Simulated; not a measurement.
Functionals compared on Cl on the 1x1 (111) surface of fcc Pd, one in a 2x2 cell, started at the site 'hollow Pd-Pd-Pd over Pd at depth 2.3 Å', in the program (plane waves, PAW). The structure was relaxed with PBE; the other rows are single points on it, each with its references at the same level. Cutoff 420 eV (500 eV for r2SCAN).

Set-up: 17 atoms, 6.8 Å thick at the start under the adsorbate (thin: gaps and levels are the slab's own); mesh 6x6x1; 0.1 eV smearing; dipole correction on; 8 atoms held, the rest relaxed; held to the start's symmetry, so lower structures may exist; no spin, no spin-orbit, no U, no dispersion correction. At the end it is bonded to 3 Pd. In PBE this state lies 0.09 eV over the lowest of the starts that converged ('bridge Pd-Pd (span 2.8 Å)'). These notes are the PBE run's. Adsorption energies are against ½ Cl2(g). A negative adsorption energy means that the adsorbate is more stable on the surface than in its reference.

| functional | adsorption energy (eV) | work function of the top face (eV) | change of the work function (eV) | rough cost of the single point |
|---|---|---|---|---|
| PBE | -1.56 | 5.48 | 0.24 | – |
| RPBE | -1.29 | 5.36 | 0.32 | very roughly 70 core-seconds |
| r2SCAN | (withheld) | (withheld) | (withheld) | around 3 core-minutes (rough) |

Q: Some entries are withheld; supply them.

A: 
- r2SCAN, adsorption energy (eV): -1.94
- r2SCAN, work function of the top face (eV): 5.63
- r2SCAN, change of the work function (eV): 0.40

The program is a quantum-chemistry and plane-wave code.
